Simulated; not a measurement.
## Seebeck coefficient of heavily doped n-type ZnS (F-43m)

ZnS (F-43m), n-type; conventional cell a = b = c = 5.3563 Å, α = β = γ = 90.00°. Calculation: PBEsol with spin-orbit coupling, rigid bands (plane waves, PAW). Geometry: cell and atoms relaxed with PBEsol. Sums run over bands interpolated from the self-consistent mesh; computed gap 2.07 eV. |S| is the size of the Seebeck coefficient, averaged over directions. Temperature 300 K; every row lies over 1.5 times the effective density of states N_c. For a degenerate gas in one parabolic band with a constant relaxation time, |S| = π²k_B²T·m*/(eħ²(3π²n)^(2/3)), a line through zero in x = (n/10¹⁹ cm⁻³)^(-2/3) with slope 650 μV/K × m*/mₑ.

```
electron density (cm⁻³)      x  |S| (μV/K)
-----------------------  -----  ----------
3e18                     2.231           ?
1e19                     1.000         104
3e19                     0.481          56
1e20                     0.215          28
3e20                     0.104          16
```

Task: Using a straight line, estimate the missing |S| at x = 2.231 from the other rows, showing the fit.

Result: With u = x - 0.45, the rows have u = 0.55000, 0.03100, -0.23500, -0.34600. Means: u 0, |S| 51.0. About the means, the sum of products is 46.820 and the sum of squares of u is 0.47840; the slope is their ratio. Least squares gives |S| = 51.0 + 97.9·u. Residuals (row less fit): -0.8, 2.0, 0.0, -1.1; standard error 1.7 (degrees of freedom: 2). The slope gives m* ≈ 97.9/650 = 0.151 mₑ, and the line's value at x = 0 is 7 μV/K, where the simple form has zero. At the withheld row, u = 1.78100, so |S| = 51.0 + 97.9 × 1.78100 = 225.4 μV/K. The calculation gives 183 μV/K, 42.4 μV/K below the prediction (25.4 % of the range of |S| in the table). The row lies outside the fitted rows, so this is an extrapolation. From the scatter of the fitted rows alone, a prediction at this place has a standard error of 4.8 μV/K, so the miss is 8.8 times that.

Left out, since |S| turns up again there as further valleys or bands fill: 1e21 cm⁻³. The withheld row is the least degenerate, at 1.6 times N_c. From the dilute limit the run's density-of-states mass is 0.178 mₑ. Within a few times N_c even one parabolic band lies under the degenerate line, which lowers the slope and lifts the intercept; non-parabolic bands and further valleys enter both too. Series that bend far from a line aren't tabulated. Rigid bands with a gap fixed in temperature, one relaxation time for all states and one kind of carrier; polarons and phonon drag are left out, and so is whether such doping can be reached.
